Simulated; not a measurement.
```yaml
crystal:
  lattice:
    - [-6.22191, 6.22191, 6.22191]
    - [6.22191, -6.22191, 6.22191]
    - [6.22191, 6.22191, -6.22191]
  atoms:
    - { symbol: Cd, position: [0.98779, 0.23779, 0.73779] }
    - { symbol: Cd, position: [0.99922, 0.50000, 0.50121] }
    - { symbol: Cd, position: [0.00199, 0.75078, 0.25078] }
    - { symbol: Cd, position: [0.25000, 0.00121, 0.74922] }
    - { symbol: Cd, position: [0.99922, 0.00121, 0.00000] }
    - { symbol: Cd, position: [0.25000, 0.24922, 0.50121] }
    - { symbol: Cd, position: [0.25000, 0.50000, 0.26221] }
    - { symbol: Cd, position: [0.50078, 0.75078, 0.75199] }
    - { symbol: Cd, position: [0.25000, 0.76221, 0.00000] }
    - { symbol: Cd, position: [0.49801, 0.99879, 0.49879] }
    - { symbol: Cd, position: [0.50078, 0.25199, 0.25078] }
    - { symbol: Cd, position: [0.75121, 0.50000, 0.74922] }
    - { symbol: Cd, position: [0.51221, 0.50000, 0.00000] }
    - { symbol: Cd, position: [0.74879, 0.74801, 0.49879] }
    - { symbol: Cd, position: [0.74879, 0.99879, 0.24801] }
    - { symbol: Cd, position: [0.75121, 0.24922, 0.00000] }
    - { symbol: Te, position: [0.25000, 0.50000, 0.00000] }
    - { symbol: Se, position: [0.25000, 0.75174, 0.74792] }
    - { symbol: Se, position: [0.25000, 0.00000, 0.50000] }
    - { symbol: Se, position: [0.50174, 0.24792, 0.00000] }
    - { symbol: Se, position: [0.25000, 0.24792, 0.25174] }
    - { symbol: Se, position: [0.50174, 0.50000, 0.74792] }
    - { symbol: Se, position: [0.50208, 0.75208, 0.50383] }
    - { symbol: Se, position: [0.75000, 0.00000, 0.00000] }
    - { symbol: Se, position: [0.50208, 0.00383, 0.25208] }
    - { symbol: Se, position: [0.74617, 0.24826, 0.74826] }
    - { symbol: Se, position: [0.75000, 0.50000, 0.50000] }
    - { symbol: Se, position: [0.99792, 0.75174, 0.00000] }
    - { symbol: Se, position: [0.75383, 0.75208, 0.25208] }
    - { symbol: Se, position: [0.99826, 0.99617, 0.74826] }
    - { symbol: Se, position: [0.99826, 0.24826, 0.49617] }
    - { symbol: Se, position: [0.99792, 0.50000, 0.25174] }
```

The mixing enthalpy is taken against the end members in the zinc blende type (which need not be the stable form of CdSe), relaxed in the same cell and mesh.

All values below come from PBE (plane waves to 420 eV, PAW). Scalar-relativistic, without spin–orbit coupling; with elements this heavy it can move edges by tenths of an eV. Its k-point mesh 3×3×3, Fermi–Dirac width 0.01 eV.

Task: Give the composition and order of this alloy cell, and its volume, bond lengths, mixing enthalpy and gap.

Result: A 32-atom cell of Cd(Se,Te) started in the zinc blende structure, site fractions Se 0.938, Te 0.062, short-range order -0.07 in the first shell of the mixed sites (0 is random, a negative value favours unlike neighbours), space group I-43m at the end, an ordered arrangement that its symmetry holds.
- volume per atom: 30.11 Å³
- Cd–Se bonds: 2.686 Å on average, from 2.681 to 2.692 (60)
- Cd–Te bonds: 2.826 Å on average, from 2.826 to 2.826 (4)
- mixing enthalpy per site of the mixed sublattice: 5 meV
- departure of the mean lattice parameter from Vegard's line: under 0.15 %, inside the noise of the relaxations
- PBE gap over the mesh and listed points off it: 0.47 eV
